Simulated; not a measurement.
**bcc W (1 1 0) on monoclinic HfO2 (0 1 0), one O vacancy in the substrate near each interface (film strained to the substrate, started from cuts of the bulks and a machine-learned relaxation; slabs Hf12O22 and W16, which can lie off the formulas)**

A periodic stack without vacuum, bcc W (1 1 0) on monoclinic HfO2 (0 1 0), one O vacancy in the substrate near each interface (film strained to the substrate, started from cuts of the bulks and a machine-learned relaxation; slabs Hf12O22 and W16, which can lie off the formulas): substrate slab Hf12O22, film W16, surface cells [[0, 1], [-1, 0]] and [[-2, 0], [-3, -2]], film strained by -3.0 and -2.1 %, outermost planes Hf/Hf and W/W as cut, which need not be the usual terminations and can put a slab off its formula.

The start was prepared with a machine-learned potential, and the result is one local minimum, with the in-plane cell held and forces under 0.04 eV/Å; the film can end far from its bulk form. In the relaxed structure the oxygen layer next to each interface is full (four O atoms), and the vacancy lies in the second oxygen layer (three O atoms).

Calculation: PBE (plane waves to 420 eV, PAW). No spin–orbit coupling; the runs are not spin-polarised. Its k-point mesh 5×5×1, Fermi–Dirac width 0.05 eV.

| Item | Result |
|---|---|
| interface area | 27.2 Å² |
| period | 26.80 Å |
| heights between the nearest atoms of the two slabs at the two interfaces | 2.59 and 2.60 Å |
| Hf–W contacts across the interfaces within 1.22 times the sum of covalent radii | 8, mean 3.25 Å |

```yaml
crystal:
  lattice:
    - [5.35151, -0.00152, 0.10040]
    - [0.86436, 5.08525, 0.18608]
    - [-1.93346, -0.36034, 26.76884]
  atoms:
    - { symbol: Hf, position: [0.34351, 0.41007, 0.05103] }
    - { symbol: Hf, position: [0.78401, 0.83705, 0.22400] }
    - { symbol: Hf, position: [0.28293, 0.85436, 0.13349] }
    - { symbol: Hf, position: [0.83590, 0.45113, 0.11853] }
    - { symbol: O, position: [0.15846, 0.19532, 0.09978] }
    - { symbol: O, position: [0.43169, 0.06609, 0.19429] }
    - { symbol: O, position: [0.65287, 0.20119, 0.08450] }
    - { symbol: O, position: [0.08562, 0.62854, 0.18335] }
    - { symbol: O, position: [0.05586, 0.67869, 0.08359] }
    - { symbol: O, position: [0.52983, 0.70047, 0.08370] }
    - { symbol: O, position: [0.59919, 0.57347, 0.18055] }
    - { symbol: Hf, position: [0.37912, 0.40030, 0.23456] }
    - { symbol: Hf, position: [0.85848, 0.81072, 0.41865] }
    - { symbol: Hf, position: [0.32321, 0.83358, 0.33458] }
    - { symbol: Hf, position: [0.91090, 0.37800, 0.31800] }
    - { symbol: O, position: [0.26536, 0.17932, 0.29370] }
    - { symbol: O, position: [0.96925, 0.03255, 0.36007] }
    - { symbol: O, position: [0.47829, 0.01878, 0.39411] }
    - { symbol: O, position: [0.75632, 0.18948, 0.26044] }
    - { symbol: O, position: [0.15757, 0.55062, 0.37609] }
    - { symbol: O, position: [0.07890, 0.66232, 0.27784] }
    - { symbol: O, position: [0.58064, 0.66677, 0.27958] }
    - { symbol: O, position: [0.65550, 0.54455, 0.37405] }
    - { symbol: Hf, position: [0.45513, 0.37497, 0.42798] }
    - { symbol: Hf, position: [0.88655, 0.81705, 0.60106] }
    - { symbol: Hf, position: [0.39742, 0.75568, 0.53412] }
    - { symbol: Hf, position: [0.94041, 0.35897, 0.52142] }
    - { symbol: O, position: [0.09112, 0.02403, 0.55405] }
    - { symbol: O, position: [0.59656, 0.02007, 0.55922] }
    - { symbol: O, position: [0.80966, 0.14486, 0.45887] }
    - { symbol: O, position: [0.16765, 0.54008, 0.56994] }
    - { symbol: O, position: [0.15283, 0.57068, 0.47099] }
    - { symbol: O, position: [0.63565, 0.63544, 0.47299] }
    - { symbol: O, position: [0.69523, 0.51900, 0.57157] }
    - { symbol: W, position: [0.01805, 0.00258, 0.69992] }
    - { symbol: W, position: [0.51832, 0.99808, 0.69766] }
    - { symbol: W, position: [0.75979, 0.49616, 0.69871] }
    - { symbol: W, position: [0.25910, 0.49910, 0.69859] }
    - { symbol: W, position: [0.66179, 0.24210, 0.78288] }
    - { symbol: W, position: [0.16343, 0.24192, 0.78325] }
    - { symbol: W, position: [0.41327, 0.74203, 0.78265] }
    - { symbol: W, position: [0.91191, 0.74016, 0.78291] }
    - { symbol: W, position: [0.31241, 0.48331, 0.86870] }
    - { symbol: W, position: [0.81112, 0.48133, 0.86896] }
    - { symbol: W, position: [0.06102, 0.98142, 0.86830] }
    - { symbol: W, position: [0.56275, 0.98157, 0.86870] }
    - { symbol: W, position: [0.96556, 0.72410, 0.95307] }
    - { symbol: W, position: [0.46449, 0.72736, 0.95269] }
    - { symbol: W, position: [0.70625, 0.22510, 0.95399] }
    - { symbol: W, position: [0.20629, 0.22111, 0.95151] }
```
